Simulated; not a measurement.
Data:

```
GaSb
1.0
    0.11081     3.15901     2.95623
    3.15901     0.11081     2.95623
    3.26982     3.26982     0.00000
Ga Sb
1 1
Cartesian
  0.00000   0.00000   0.03211
  1.63491   1.63491   1.44600
```

Method: r2SCAN with spin-orbit coupling, rigid bands (plane waves, PAW). Condition of this run: uniaxial stress along [110] of -4.5 GPa (compression positive) (the target of the relaxation). Geometry: cell and atoms relaxed with PBEsol, then loaded as said.

Q: Is this a good metal at this level?

A: No. No gap is resolved, and few carriers conduct, as in a semimetal or a zero-gap semiconductor. On the 14 × 14 × 14 k-mesh, which is too coarse to settle such small values (every second point of it alone shows a gap), N(E_F) = 0.033 states/eV a cell at 300 K and the Drude plasma energy along the Cartesian x axis is 0.50 eV, several times under that of a simple or noble metal.
